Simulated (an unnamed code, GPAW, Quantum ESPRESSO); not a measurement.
## One structure in several programs: YAlSi (Cmcm, 6 atoms in the cell)

Self-consistent single point.

```xyz
6
Lattice="1.9901 -5.1693 0.0000 1.9901 5.1693 0.0000 0.0000 0.0000 5.7050" Properties=species:S:1:pos:R:3 pbc="T T T"
Y      1.9901     2.0140     1.4263
Y      1.9901    -2.0140     4.2788
Al     0.0000     0.0000     2.8525
Al     0.0000     0.0000     0.0000
Si     1.9901     1.0164     4.2788
Si     1.9901    -1.0164     1.4263
```

Shared settings, as the unnamed code writes them: kpoints.mp_grid.grid = 5 5 3; scf.occupations.method = fermi_dirac; scf.occupations.width = 0.0073 Ry. Potentials and cutoffs stand in the table.

```
code                                                              model  pressure (GPa)  largest force (eV/Å)   cutoff
----------------  -----------------------------------------------------  --------------  --------------------  -------
GPAW              PBEsol, GPAW PAW datasets PBEsol (made by gpaw-setup)           -1.85                 0.135   550 eV
Quantum ESPRESSO           PBEsol, PSlibrary PAW (PBE) pseudopotentials           -1.85                 0.118    50 Ry
unnamed                         PBEsol, default PAW files made with PBE           -1.85                 0.119  default
```

Size of the force on each atom (eV/Å): Sizes of forces hide their directions.

```
code                 Y1     Y2    Al3    Al4    Si5    Si6
----------------  -----  -----  -----  -----  -----  -----
GPAW              0.057  0.057  0.000  0.000  0.135  0.135
Quantum ESPRESSO  0.055  0.055  0.000  0.000  0.118  0.118
unnamed           0.053  0.053  0.000  0.000  0.119  0.119
```

The spread over the programs that give each value: pressure within 0.00 GPa; largest force within 0.017 eV/Å.

The unnamed code's pressure is given at a fixed set of plane waves, as the other plane-wave codes print theirs.

On the base mesh (6 6 4) the same programs gave: the unnamed code pressure -1.91 GPa; Quantum ESPRESSO pressure -1.91 GPa; GPAW pressure -1.92 GPa. The forces depend on the mesh too: GPAW's largest is 0.116 eV/Å on the base mesh, against 0.135 here.

The starting cell comes from a database of computed structures (which also holds hypothetical and non-ambient phases and stackings), without a prior relaxation at this level.

Left out of this page: CP2K (on another mesh); Elk (not drawn, or without a comparable value).

Keys are those of the unnamed code.
